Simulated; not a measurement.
By PBEsol, the system below comes out a metal.

A figure of merit of an interconnect metal is its ballistic conductance per area.

Given:

```xyz
2
Lattice="3.2426 0.0000 0.0000 0.0000 3.2426 0.0000 0.0000 0.0000 3.1791" Properties=species:S:1:pos:R:3 pbc="T T T"
Ti     0.0000     0.0000     0.0000
Al     1.6213     1.6213     1.5895
```

Space group of this cell: P4/mmm. The cell is strained (lengths across the current scaled by 1.02, ions clamped); by PBEsol its mean pressure is -6.4 GPa.

The current flows along the normal of the first two printed cell vectors, the (001) (indices of the unstrained crystal) plane of the conventional cell. No spin-orbit coupling; the value is a mean over 0.1 eV about the Fermi level.

**Question.** State the ballistic conductance per area according to the program with PBEsol.

**Answer.** 0.86 × 10¹⁵ S/m² for both spins.
